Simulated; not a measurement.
Take SnS2 in the CdI2 type structure (space group P-3m1, No. 164; a = 3.6695 Å, c = 5.8076 Å; layered, stacked along the Cartesian z axis) as the base. Axes: x lies along a and z along c of the hexagonal cell.

One thing is altered: uniaxial stress, 0.5 GPa compression along x, with the cell and atoms free to relax against it.

Levels (PAW, earlier PAW set): PBE-D3(BJ) (420 eV, scalar-relativistic without spin-orbit coupling); r2SCAN (500 eV, no spin-orbit coupling); HSE06 (420 eV, scalar-relativistic without spin-orbit coupling); PBE+SOC (420 eV, noncollinear with spin-orbit coupling); HSE06+SOC (420 eV, noncollinear with spin-orbit coupling).

One geometry, relaxed with PBE-D3(BJ), under each level:

Notes on the quantities. electron mass: principal values.

```tsv
level	band gap	lowest conduction level above the VBM at special points	electron mass
PBE-D3(BJ)	1.28 eV	L₂ 1.37 eV; M₂ 1.39 eV; V₂ 1.61 eV; Y₂ 1.66 eV	0.24, 0.62, 0.78 mₑ (off the special points)
r2SCAN	?	?	?
HSE06	2.14 eV	L₂ 2.22 eV; M₂ 2.25 eV; V₂ 2.44 eV; Γ 2.68 eV	–
PBE+SOC	1.28 eV	L₂ 1.37 eV; M₂ 1.39 eV; V₂ 1.61 eV; Y₂ 1.66 eV	0.24, 0.62, 0.78 mₑ (off the special points)
HSE06+SOC	2.14 eV	L₂ 2.22 eV; M₂ 2.24 eV; V₂ 2.44 eV; Γ 2.67 eV	–
```

Q: Give the withheld r2SCAN results.

A: 
- r2SCAN, band gap: 1.59 eV
- r2SCAN, lowest conduction level above the VBM at special points: L₂ 1.67 eV; M₂ 1.70 eV; V₂ 1.90 eV; Y₂ 1.95 eV
- r2SCAN, electron mass: 0.24, 0.68, 0.77 mₑ (off the special points)

Single points use the geometry relaxed with PBE-D3(BJ). HSE06 gaps are upper bounds (no full band path), and the HSE06 rows leave out Y₂, so Γ need not be the next level above V₂ there. The spin-orbit shifts are approximate. Load acts through the strain it causes; cell and atoms are relaxed under it. Masses are band curvatures over ±0.01 Å⁻¹ around the lowest conduction level found on the k-mesh, which can lie somewhat off the true minimum. Stability under load was not tested beyond the relaxation. Labels are those of the standard path for the cell's own space group.
